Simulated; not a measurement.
# Cr₂AlC (P6_3/mmc): band-structure transport figures

Consider the following.

```xyz
8
Lattice="2.8137 0.0000 0.0000 -1.4068 2.4367 0.0000 0.0000 0.0000 12.5853" Properties=species:S:1:pos:R:3 pbc="T T T"
Al     1.4068     0.8122     3.1463
Al     0.0000     1.6245     9.4389
Cr     0.0000     1.6245     5.2308
Cr     1.4068     0.8122     7.3544
Cr     1.4068     0.8122    11.5235
Cr     0.0000     1.6245     1.0618
C      0.0000     0.0000     6.2926
C      0.0000     0.0000     0.0000
```

These are PBEsol, rigid bands (plane waves, PAW, scalar-relativistic) values and carry that method's errors. Geometry: cell and atoms relaxed with PBEsol.

density of states at the Fermi level: 5.70 states/(eV·cell), both spins
bare Sommerfeld coefficient: 1.68 mJ/(mol of atoms·K²)
Drude plasma energy: 4.5 (x), 4.5 (y), 2.5 (z) eV
root-mean-square Fermi velocity: 3.0e5 m/s
resistivity times τ: 24 (x), 24 (y), 80 (z) ×10⁻²² Ω·m·s

A metal at this level (no band gap); rigid bands, thermally averaged at 300 K, both spins. Spin-orbit coupling is left out. τ is one relaxation time for all states.

Computed structure with no diffraction record at hand here (it may be known, metastable or hypothetical): Cr2AlC (P6_3/mmc). Treated as nonmagnetic (a ferromagnetic start lost its moment, other orders weren't tried): Cr2AlC (P6_3/mmc).
